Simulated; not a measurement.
A self-consistent single point of a (001) slab of C (cut from a parent of space group no. 227; 12 atoms in the cell) with the unnamed code

Level of theory: PBE, PAW files (plane waves; the unnamed code).

This input was run:

Unnamed-code input:
```yaml
# C
crystal:
  lattice:
    - [2.51783000, 0.00000000, 0.00000000]
    - [-2.51783000, 2.51783000, 0.00000000]
    - [0.00000000, 0.00000000, 23.79200000]
  atoms:
    - { symbol: C, position: [0.00000000, 0.50000000, 0.33163200] }
    - { symbol: C, position: [0.50000000, 0.50000000, 0.29421700] }
    - { symbol: C, position: [0.00000000, 0.00000000, 0.40646000] }
    - { symbol: C, position: [0.50000000, 0.00000000, 0.36904400] }
    - { symbol: C, position: [0.00000000, 0.50000000, 0.48129200] }
    - { symbol: C, position: [0.50000000, 0.50000000, 0.44387600] }
    - { symbol: C, position: [0.00000000, 0.00000000, 0.55612400] }
    - { symbol: C, position: [0.50000000, 0.00000000, 0.51870800] }
    - { symbol: C, position: [0.00000000, 0.50000000, 0.63095600] }
    - { symbol: C, position: [0.50000000, 0.50000000, 0.59354000] }
    - { symbol: C, position: [0.00000000, 0.00000000, 0.70578300] }
    - { symbol: C, position: [0.50000000, 0.00000000, 0.66836800] }
kpoints:
  mp_grid: { grid: [15, 15, 1] }
hamiltonian:
  xc: pbe
  pseudopotentials: { paw: { folder: ./paw }, kind: paw }
scf:
  occupations: { method: cold, width: 0.05 }
output:
  forces: true
  eigenvalues: true
  stress: true
```

Output, abridged:

```
WARN basis.ecutwfc = 420 eV, the default
WARN dft: RAYON_NUM_THREADS=1 ignored (pool sized by the plan → 1); use --threads N
Pseudopotentials: kind: paw
Pseudopotential: C, paw, valence charge 4
Crystal: 12 atoms, lattice volume = 150.829 Å³
Basis set: ecut = 420 eV, 2927 PW (Γ), exchange–correlation on 36×48×320 points (8 copies of the dense FFT grid, shifted against one another)
Bands: 36, of which v1, the nominal top of the filled ones, is band 24 counted from 1 (23 counted from 0)
Symmetry: 8 space group operations
Space group: Pmma (ITA 51), of the structure as read, at distance tolerance 5.3e-5 Å
k-points: 64 of 225
Initial density: superposition of atomic densities (neutral atoms: chi_scale 0, normalization atom)
Initial wavefunctions: pseudopotential atomic-orbital guess
Eigensolver: davidson
Functional: x = pbe(κ = 0.804, μ = 0.2195149727645171), c = pbe(β = 0.06672455060314922)
SCF iter   1: F=—  HF=-3005.762029 eV  |F-HF|=—  |Δ(HF+E_count)|=         —  Δρ=9.03e-2  dr2=9.05e0  ethr=3.10e-3  ⟨swp⟩=8.2  Hψ=13591  notcnv=0  defer=95
all-band conjugate gradients solve this SCF's bands
preconditioner: auto → none
SCF iter   2: F=—  HF=-3003.578610 eV  |F-HF|=—  |Δ(HF+E_count)|=    2.18e0  S|Δr|=   1.73e-3  Δρ=4.13e-2  dr2=8.36e0  ethr=3.10e-3  ⟨swp⟩=4.1  Hψ=5364  notcnv=0  defer=347
preconditioner: auto → LDOS
SCF iter   3: F=—  HF=-3002.758662 eV  |F-HF|=—  |Δ(HF+E_count)|=   8.20e-1  S|Δr|=    0.00e0  Δρ=9.84e-3  dr2=2.62e-1  ethr=3.10e-3  ⟨swp⟩=4.2  Hψ=4958  notcnv=0  defer=382
SCF iter   4: F=—  HF=-3002.743450 eV  |F-HF|=—  |Δ(HF+E_count)|=   1.52e-2  S|Δr|=    0.00e0  Δρ=2.27e-3  dr2=3.74e-2  ethr=5.46e-4  ⟨swp⟩=3.3  Hψ=4389  notcnv=0  defer=383
SCF iter   5: F=—  HF=-3002.740886 eV  |F-HF|=—  |Δ(HF+E_count)|=   2.56e-3  S|Δr|=    0.00e0  Δρ=8.09e-4  dr2=3.97e-3  ethr=7.79e-5  ⟨swp⟩=2.6  Hψ=2949  notcnv=0  defer=379
SCF iter   6: F=—  HF=-3002.740664 eV  |F-HF|=—  |Δ(HF+E_count)|=   2.22e-4  S|Δr|=    0.00e0  Δρ=3.89e-4  dr2=2.52e-4  ethr=8.27e-6  ⟨swp⟩=2.7  Hψ=3696  notcnv=0  defer=370
SCF iter   7: F=—  HF=-3002.740621 eV  |F-HF|=—  |Δ(HF+E_count)|=   4.28e-5  S|Δr|=    0.00e0  Δρ=1.04e-4  dr2=2.79e-5  ethr=5.25e-7  ⟨swp⟩=2.5  Hψ=4190  notcnv=0  defer=370
SCF iter   8: F=—  HF=-3002.740750 eV  |F-HF|=—  |Δ(HF+E_count)|=   1.29e-4  S|Δr|=    0.00e0  Δρ=2.67e-5  dr2=3.39e-6  ethr=5.81e-8  ⟨swp⟩=2.5  Hψ=3707  notcnv=0  defer=370
SCF iter   9: F=-3002.740750 eV  HF=-3002.740750 eV  |F-HF|=2.01e-8  |Δ(HF+E_count)|=   8.47e-8  S|Δr|=    0.00e0  Δρ=4.13e-6  dr2=6.06e-8  ethr=2.08e-10  ⟨swp⟩=18.1  Hψ=19388  notcnv=0
SCF 1 converged in 9 iterations: F = -3002.740750 eV  dr2 = 6.06e-8
SCF converged after 9 iterations
Stability not checked (fill_not_monotonic)
Free energy (F): -3002.740750 eV
Harris-Foulkes:  -3002.740750 eV  (|F-HF|=2.01e-8)
Internal energy: -3002.740458 eV  (E = F + TS)
E sigma→0 (E₀):  -3002.740653 eV
Entropy (-TS):   -0.000292 eV (-0.024 meV/atom)
Fermi energy:    1.897465 eV
--- Per-component energies (eV) ---
  E_band       = -315.798391
  E_kinetic    = 1055.312950
  E_local      = -39947.130914  (includes V_loc(G=0)·N_el)
  E_nonlocal   = 277.460325
  E_hartree    = 19542.615403
  E_xc         = -564.682523
  E_vxc        = -696.504373  (∫ρ·V_xc dr)
  E_paw        = -1197.747788  (= ΣΔE_a)
  E_vpaw       = -90.117870  (= ΣTr[D̂ρ^β])
  E_aug_tail   = 0.000247  (compensation charges beyond the density's cutoff)
  E_ewald      = 17831.431842
  E_smearing   = -0.000292  (= −TS)
  E_closure    = -0.000000  (closes the sum)
  Σ components = -3002.740750   (vs F -3002.740750, Δ=0.00e0)
--- Forces (eV/Å), atoms counted from 1 ---
  atom   1  C      0.00000000     0.00000000    -2.42375695
  atom   2  C      0.00000000     0.00000000     2.15790999
  atom   3  C      0.00000000     0.00000000    -0.13985425
  atom   4  C      0.00000000     0.00000000     0.23732647
  atom   5  C      0.00000000     0.00000000    -0.01778352
  atom   6  C      0.00000000     0.00000000     0.01826515
  atom   7  C      0.00000000     0.00000000    -0.01826515
  atom   8  C      0.00000000     0.00000000     0.01778352
  atom   9  C      0.00000000     0.00000000    -0.23732647
  atom  10  C      0.00000000     0.00000000     0.13985425
  atom  11  C      0.00000000     0.00000000    -2.15790999
  atom  12  C      0.00000000     0.00000000     2.42375695
  max |Σ_I F_I| component: 4.44e-16 eV/Å
--- Stress (GPa, compression-positive) ---
        0.208245       0.000000       0.000000
        0.000000      -6.847889       0.000000
        0.000000       0.000000      -2.765520
  P = ⅓ Tr σ = -3.1351 GPa (-31.351 kbar)
  The stress holds the Pulay correction. Without it, at fixed plane waves, as pw.x and ABINIT print it: P = -3.3957 GPa
--- Band table (eV; the first three rows and the last of 64) ---
  k-point 0: bands = ["-19.5246", "-18.6890", "-17.4461", "-15.8171", "-13.8426", "-11.5831", "-9.1148", "-6.5398", "-4.3261", "-4.3203", "-3.9993", "-3.5474", "-3.5163", "-2.4270", "-2.3352", "-1.6597", "-1.0405", "-0.8362", "0.2978", "0.4281", [...]
  k-point 1: bands = ["-19.4425", "-18.6077", "-17.3665", "-15.7407", "-13.7725", "-11.5387", "-9.0669", "-6.5705", "-4.6846", "-4.4484", "-4.2587", "-3.4856", "-3.4785", "-2.9904", "-2.3754", "-1.4314", "-1.4267", "-1.0064", "0.2443", "0.4335", [...]
  k-point 2: bands = ["-19.1965", "-18.3644", "-17.1285", "-15.5130", "-13.5659", "-11.4243", "-8.9418", "-6.8396", "-5.5066", "-5.4133", "-4.1603", "-4.0589", "-3.5622", "-3.3031", "-2.4694", "-2.2251", "-1.5406", "-0.9103", "-0.6061", "0.2724", [...]
  k-point 63: bands = ["-15.6191", "-14.8924", "-14.5166", "-14.0414", "-13.9718", "-11.5067", "-11.2149", "-10.3130", "-9.6389", "-8.5687", "-7.9202", "-6.8367", "-4.9559", "-3.9916", "-2.9736", "-2.1020", "-1.5452", "-1.5262", "-1.2300", [...]
```

The run converged in 9 iterations.

The starting cell comes from a database of computed structures (which also holds hypothetical and non-ambient phases and stackings), without a prior relaxation at this level. The slab is cut from that crystal, and its faces are unrelaxed. Spin polarisation is off, though cut faces can carry moments; the slab shows no gap. Forces in this geometry exceed 1 eV/Å.
